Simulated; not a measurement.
Cu on monolayer 1H WS2, one in a 3x3 cell, energies for each (79.2 Å²). Energies are against an atom of fcc Cu, without zero-point or thermal terms; each row is named by its start.

All values below come from PBE (plane waves to 420 eV, PAW).

Which site binds most strongly?
A. over W at depth 1.6 Å
B. hollow S-S-S
C. top S

A, over W at depth 1.6 Å. Adsorption energies: over W at depth 1.6 Å 2.48 eV; hollow S-S-S 2.58 eV; top S 2.86 eV.
